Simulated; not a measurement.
Here is the system:

End structure of a slab of composition WSe2 (6 atoms a cell, 10.3 Å from the lowest to the highest atom), a constructed model, named by its composition alone, at the in-plane lattice given:

```yaml
crystal:
  lattice:
    - [3.35954, 0.00000, 0.00000]
    - [-1.67977, 2.90944, 0.00000]
    - [0.00000, 0.00000, 27.50000]
  atoms:
    - { symbol: W, position: [0.66667, 0.33333, 0.34781] }
    - { symbol: Se, position: [0.33333, 0.66667, 0.28752] }
    - { symbol: Se, position: [0.33333, 0.66667, 0.40806] }
    - { symbol: W, position: [0.66667, 0.33333, 0.60138] }
    - { symbol: Se, position: [0.33333, 0.66667, 0.54113] }
    - { symbol: Se, position: [0.33333, 0.66667, 0.66168] }
```

Model: 6-atom slab, 9x9x1 mesh, Fermi-Dirac 0.025 eV, dipole correction, all atoms relaxed; start symmetry kept, larger cells not searched; no spin, no spin-orbit, no U.

### Question
What gap of the slab on its k-mesh does PBE with D3(BJ) dispersion give?

### Answer
1.27 eV

### Question
Estimate the highest filled level below the top vacuum level that PBE with D3(BJ) dispersion returns for this input.

### Answer
5.03 eV
